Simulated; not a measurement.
```
CELL_PARAMETERS angstrom
      2.08112     1.20154     3.49734
     -2.08112     1.20154     3.49734
      0.00000    -2.40307     3.49734
ATOMIC_POSITIONS crystal
  Ge 0.99813 0.99813 0.99813
  Te 0.52288 0.52288 0.52288
```

All values below come from PBEsol with spin-orbit coupling, rigid bands (plane waves, PAW). Cell: cell and atoms relaxed with PBEsol.

Problem. Predict the electron conductivity mass (n e² τ/σ) at 300 K and 1e18 electrons per cm³, by direction if it differs.

Solution. 0.174 (x), 0.174 (y), 0.104 (z) mₑ.

Problem. Predict the hole conductivity mass (n e² τ/σ) at 300 K and 1e18 holes per cm³, by direction if it differs.

Solution. 0.143 (x), 0.143 (y), 0.199 (z) mₑ.

Problem. And the band gap?

Solution. 0.28 eV at this level; semilocal functionals usually fall short of the measured gap.

Rigid bands, one relaxation time for all states, no polarons.
